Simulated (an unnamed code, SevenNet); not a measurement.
InSe (P-6m2, No. 187; structure not from a measured cell): properties by level of theory

```csv
level (code),equilibrium lattice constant a (Å),c axis length (Å)
SevenNet-0 (SevenNet),4.084,19.599
SevenNet-l3i5 (SevenNet),___,19.595
PBE-D3(BJ) (unnamed code),4.036,16.609
r²SCAN (unnamed code),___,17.390
r²SCAN+rVV10 (unnamed code),___,___
```

Task: What belongs in the gaps?

Result: 
- SevenNet-l3i5 (SevenNet), equilibrium lattice constant a (Å): 4.092
- r²SCAN (unnamed code), equilibrium lattice constant a (Å): 4.043
- r²SCAN+rVV10 (unnamed code), equilibrium lattice constant a (Å): 4.019
- r²SCAN+rVV10 (unnamed code), c axis length (Å): 16.840

Caveats: the relaxation could not lower the start's symmetry, so the cell can be a saddle point above a distorted one (SevenNet-0, SevenNet-l3i5, PBE-D3(BJ), r²SCAN, r²SCAN+rVV10). The unnamed code's density-functional and Hartree–Fock values are scalar-relativistic unless marked +SOC, with PAW data made under PBE.
